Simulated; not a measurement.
Starting structure for CO on the 1x1 (111) surface of fcc Ag, one in a 2x2 cell, started at the site 'top Ag'.

```xyz
18
Lattice="5.8668 0.0000 0.0000 -2.9334 5.0808 0.0000 0.0000 0.0000 26.5000" Properties=species:S:1:pos:R:3 pbc="T T T"
Ag     0.0000     1.6936     9.6916
Ag    -1.4667     4.2340     9.6916
Ag     2.9334     1.6936     9.6916
Ag     1.4667     4.2340     9.6916
Ag     1.4667     0.8468    12.0709
Ag     0.0000     3.3872    12.0709
Ag     4.4001     0.8468    12.0709
Ag     2.9334     3.3872    12.0709
Ag     0.0000     0.0000    14.4291
Ag    -1.4667     2.5404    14.4291
Ag     2.9334     0.0000    14.4291
Ag     1.4667     2.5404    14.4291
Ag     0.0000     1.6936    16.8084
Ag    -1.4667     4.2340    16.8084
Ag     2.9334     1.6936    16.8084
Ag     1.4667     4.2340    16.8084
C      0.0000     1.6936    19.5684
O      0.0000     1.6936    20.7184
```

Level of theory: PBE (plane waves to 420 eV, PAW).

Set-up: 18 atoms, 7.1 Å thick at the start under the adsorbate (thin: gaps and levels are the slab's own); mesh 6x6x1; 0.1 eV smearing; dipole correction on; 8 atoms held, the rest relaxed; held to the start's symmetry, so lower structures may exist; no spin, no spin-orbit, no U, no dispersion correction. Held atoms (counted from 1): 1, 2, 3, 4, 5, 6, 7, 8.

Task: Which atoms move most when this structure relaxes, how far, and what energy is gained?

Result: the energy falls by 0.15 eV. At the end it is bonded to Ag. In PBE it is, or lies within 0.03 eV of, the lowest of the starts that converged. Moves over a fifth of the largest (Å, atoms counted from 1):

```csv
atom,Δx,Δy,Δz
O18,0.00,0.00,-0.54
C17,0.00,0.00,-0.53
```

Path of the relaxation:

```
step  E − E_final (eV)  largest force component (eV/Å)
----  ----------------  ------------------------------
1                0.152                           1.350
2                0.114                           0.188
3                0.053                           1.745
4                0.038                           1.244
5                0.002                           0.502
6                0.000                           0.014
7                0.000                           0.015
```
